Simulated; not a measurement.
Functionals compared on the (115) surface of silicon, 2 pairs of surface atoms bonded, Cl on every dangling bond (bottom of the slab: built like the top, H on every dangling bond, free), in the program (plane waves, PAW). The structure was relaxed with PBE; the other rows are single points on it. Cutoff 420 eV (500 eV for r2SCAN). HSE06 used the coarser mesh 2x2x1.

Slab: 60 atoms, 15.8 Å thick at the start with caps and adatoms; k 4x3x1, smearing 0.025 eV, dipole-corrected; 8 atoms held, the rest relaxed; no symmetry held; no spin, no spin-orbit, no U. It is one candidate, not shown to be the stable structure of the face. These notes are the PBE run's. The slab is thin, and confinement widens its gap: bulk silicon has 0.61 eV in PBE, so the gaps below are not those of bulk silicon or of a thick crystal's surface.

```
functional  gap of the slab on its k-mesh (eV)  highest filled level below the top vacuum level (eV)  rough cost of the single point
----------  ----------------------------------  ----------------------------------------------------  ------------------------------
PBE                                       1.17                                                  6.03                               –
r2SCAN                                    1.38                                                  6.24    very roughly 12 core-minutes
HSE06                                     1.78                                                  6.54                               –
```

The program is a first-principles code.
